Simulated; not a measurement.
## Pressure series in BaH2

Consider BaH2 (space group P-3m1, No. 164; a = 3.8638 Å, c = 3.2393 Å).

Cell and atoms are relaxed at each pressure.

All numbers come from PBEsol-D3(BJ) (plane waves to 420 eV, PAW, no spin-orbit coupling).

Notes on the quantities. enthalpy: H = E + PV relative to the base's energy.

```
change            enthalpy  band gap  shortest interatomic distance
-----------  -------------  --------  -----------------------------
base                     –      zero                     4.278 bohr
P = −2 GPa   -0.18 eV/atom   0.30 eV                     4.497 bohr
P = −1 GPa   -0.09 eV/atom   0.06 eV                     4.367 bohr
P = 0.3 GPa  +0.03 eV/atom      zero                     4.256 bohr
P = 0.7 GPa  +0.06 eV/atom      zero                     4.231 bohr
P = 1.5 GPa  +0.13 eV/atom      zero                     4.186 bohr
P = 3 GPa    +0.25 eV/atom      zero                     4.103 bohr
P = 5 GPa    +0.41 eV/atom      zero                     4.035 bohr
P = 7.5 GPa  +0.60 eV/atom      zero                              …
P = 10 GPa               …      zero                     3.920 bohr
```

Task: What belongs in the blanks?

Result: 
- P = 7.5 GPa, shortest interatomic distance: 3.974 bohr
- P = 10 GPa, enthalpy: +0.78 eV/atom

No symmetry-breaking start was tried, so stability is untested. Under pressure the two hydrogen layers draw together; between P = 3 GPa and P = 5 GPa they merge into one flat layer, and the symmetry rises from P-3m1 to P6/mmm (No. 191). The base is a generated model structure; BaH2 need not exist in this form. A zero or small gap at this level can be the functional's error rather than a property of the material.

The program is a first-principles code.
